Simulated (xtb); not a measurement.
xtb 6.7.1, GFN2-xTB: Si(Me)3(NMe2) anion (CN(C)[Si](C)(C)C), charge -1, multiplicity 2, 22 atoms. The geometry is a generated start, not checked to be a minimum at this level.

| Property | Value |
|---|---|
| method | GFN2-xTB |
| --acc | 1 (default) |
| --etemp (K) | 300 (default) |
| detailed input (--input) | none: ANC optimiser, Lindh (1995) Hessian, microcycle=20, maxdispl=1.0, hlow=0.01 (default) |
| basis functions | 49 |
| valence electrons | 45 |

```xyz
22

C      1.6919    -1.0006     1.0346
N      1.1041    -0.0207     0.1526
C      1.9876     0.3007    -0.9416
Si    -0.6140     0.1524     0.0076
C     -1.4820    -1.2129    -1.0215
C     -1.3487     0.1250     1.7646
C     -0.9561     1.8338    -0.8213
H      1.0465    -1.1622     1.8919
H      1.8536    -1.9592     0.5280
H      2.6590    -0.6377     1.3895
H      2.1762    -0.5675    -1.5839
H      1.5567     1.0921    -1.5461
H      2.9467     0.6446    -0.5484
H     -1.3253    -2.1966    -0.5867
H     -2.5535    -1.0502    -1.0795
H     -1.1044    -1.2452    -2.0400
H     -0.8067     0.7769     2.4404
H     -1.3431    -0.8740     2.1890
H     -2.3815     0.4571     1.7438
H     -2.0012     2.1012    -0.7119
H     -0.7397     1.8131    -1.8847
H     -0.3662     2.6298    -0.3765
```

Charge -1 and multiplicity 2 are set for this test and not shown to be the ground state. GFN-xTB has no spin term: --uhf 1 sets the occupations alone.

The structure is relaxed from this start with --opt LEVEL for the levels crude, sloppy, loose, lax, normal, tight, vtight, extreme, once each. Up to the end of the extreme run atoms move by at most 0.94 Å along an axis.

Problem. Which level is enough to come within 20 meV of the tightest end point?

Solution. tight: 64 cycles against 68, ending 0.0082 meV above.

```csv
level,cycles,energy above the extreme run (meV),gradient norm (eV/Å)
crude,12,230,0.35
sloppy,15,230,0.10
loose,15,230,0.10
lax,19,230,0.063
normal,22,230,0.013
tight,64,under 0.01,0.013
vtight,67,under 0.01,0.0048
extreme,68,—,0.0025
```
